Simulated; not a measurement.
**One base run on a (001) slab of Re (cut from a parent of space group no. 194; 4 atoms in the cell) and variants with one or two settings moved**

```
CELL_PARAMETERS angstrom
      2.76556     0.00000     0.00000
     -1.38278     2.39505     0.00000
      0.00000     0.00000    22.70410
ATOMIC_POSITIONS crystal
  Re 0.00000 0.00000 0.64764
  Re 0.00000 0.00000 0.45079
  Re 0.33333 0.66667 0.35236
  Re 0.66667 0.33333 0.54921
```

Base run A: the program with PBE, self-consistent single point.

Its settings: basis.ecutwfc = 420 eV; kpoints.mp_grid.grid = 18 18 1; hamiltonian.xc = pbe; hamiltonian.pseudopotentials = {kind: paw} (the program's default PAW files); scf.occupations.method = gaussian; scf.occupations.width = 0.1 eV.

The starting cell comes from a database of computed structures (which also holds hypothetical and non-ambient phases and stackings), without a prior relaxation at this level. The slab is cut from that crystal, and its faces are unrelaxed. Its layers stack as in double hcp (ABAC), not as in rhenium's stable hcp form (ABAB). Its lattice was rescaled in the plane by a random factor within 2.5 % of one. Spin-orbit coupling is off. Spin polarisation is off. In the base run, forces exceed 1 eV/Å.

ΔF is the free energy per atom less that of run A. 

Runs:
- B: vacuum of 8 angstrom (first run: 16 Å); efield.axis: default → 3; efield.dipole_correction: default → true
- C: scf.occupations.width: 0.1 eV → 0.01 eV
- D: scf.occupations.method: gaussian → cold
- E: 2 x 2 x 1 supercell, mesh divided to match; kpoints.mp_grid.grid: 18 18 1 → 9 9 1
- F: scf.occupations.width: 0.1 eV → 0.03 eV
- G: kpoints.mp_grid.grid: 18 18 1 → 3 3 1
- H: scf.mixing.algorithm: default (the program chose MSR1) → msr1
- I: scf.mixing.preconditioner: default (the program chose LDOS) → kerker; scf.mixing.q_tf: default → 0.2
- J: scf.mixing.algorithm: default (the program chose MSR1) → anderson; scf.mixing.beta: default → 0.5
- K: crystal.periodic: default → 1 1 0

| run | ΔF (meV/atom) | largest force (eV/Å) | k-points | valence electrons |
|---|---|---|---|---|
| A | 0.00 | 1.581 | 37 | 60 |
| B | -0.06 | 1.580 | 37 | 60 |
| C | 3.2 | 1.617 | 37 | 60 |
| D | 3.7 | 1.596 | 37 | 60 |
| E | 0.00 | 1.581 | 12 | 240 |
| F | 2.8 | 1.604 | 37 | 60 |
| G | 222.8 | 2.295 | 3 | 60 |
| H | 0.00 | 1.581 | 37 | 60 |
| I | 0.00 | 1.581 | 37 | 60 |
| J | 0.00 | 1.581 | 37 | 60 |
| K | 0.01 | 1.581 | 37 | 60 |

Run K against A: The free energy hardly moves (within 1 meV/atom) and the largest force stays at 1.581 eV/Å.

Run C against A: The free energy rises by 3.2 meV/atom and the largest force goes from 1.581 to 1.617 eV/Å.

Run B against A: The free energy stays essentially unchanged (within 1 meV/atom) and the largest force hardly changes (1.581 to 1.580 eV/Å).

Keys are those of the program.
